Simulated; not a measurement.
Starting structure for a 2x2 cell of the 1x1 (100) surface of fcc Au (the real clean face reconstructs), relaxed from a rattled start.

```yaml
crystal:
  lattice:
    - [5.87918, 0.00000, 0.00000]
    - [0.00000, 5.87918, 0.00000]
    - [0.00000, 0.00000, 25.50000]
  atoms:
    - { symbol: Au, position: [0.25000, 0.25000, 0.37903] }
    - { symbol: Au, position: [0.25000, 0.75000, 0.37903] }
    - { symbol: Au, position: [0.75000, 0.25000, 0.37903] }
    - { symbol: Au, position: [0.75000, 0.75000, 0.37903] }
    - { symbol: Au, position: [0.00000, 0.00000, 0.45928] }
    - { symbol: Au, position: [0.00000, 0.50000, 0.45928] }
    - { symbol: Au, position: [0.50000, 0.00000, 0.45928] }
    - { symbol: Au, position: [0.50000, 0.50000, 0.45928] }
    - { symbol: Au, position: [0.22694, 0.23393, 0.54038] }
    - { symbol: Au, position: [0.24641, 0.75182, 0.54115] }
    - { symbol: Au, position: [0.76801, 0.24054, 0.53998] }
    - { symbol: Au, position: [0.76737, 0.75550, 0.54202] }
    - { symbol: Au, position: [0.99563, 0.98598, 0.62130] }
    - { symbol: Au, position: [0.00093, 0.48956, 0.61963] }
    - { symbol: Au, position: [0.49939, 0.99197, 0.62078] }
    - { symbol: Au, position: [0.50081, 0.50030, 0.61998] }
```

Level of theory: PBE (plane waves to 420 eV, PAW).

Model: 16-atom slab, 6.2 Å thick at the start (thin: gaps and levels are the slab's own), 5x5x1 mesh, Fermi-Dirac 0.1 eV, dipole correction, 8 atoms held, the rest relaxed; no symmetry held; no spin, no spin-orbit, no U. Held atoms (counted from 1): 1, 2, 3, 4, 5, 6, 7, 8.

Problem. Which atoms move most when this structure relaxes, how far, and what energy is gained?

Solution. the energy falls by 0.26 eV. Moves over a fifth of the largest (Å, atoms counted from 1):

```
atom     Δx     Δy     Δz
----  -----  -----  -----
Au9    0.13   0.09   0.01
Au11  -0.11   0.05   0.01
Au12  -0.10  -0.04  -0.04
Au13   0.02   0.07  -0.02
Au14  -0.01   0.05   0.03
Au15   0.00   0.04   0.00
Au10   0.02  -0.02  -0.02
```

Path of the relaxation:

```json
[
 {"step": "1", "E − E_final (eV)": "0.263", "largest force component (eV/Å)": "1.401"},
 {"step": "2", "E − E_final (eV)": "0.085", "largest force component (eV/Å)": "0.564"},
 {"step": "3", "E − E_final (eV)": "0.000", "largest force component (eV/Å)": "0.015"},
 {"step": "4", "E − E_final (eV)": "0.000", "largest force component (eV/Å)": "0.015"}
]
```
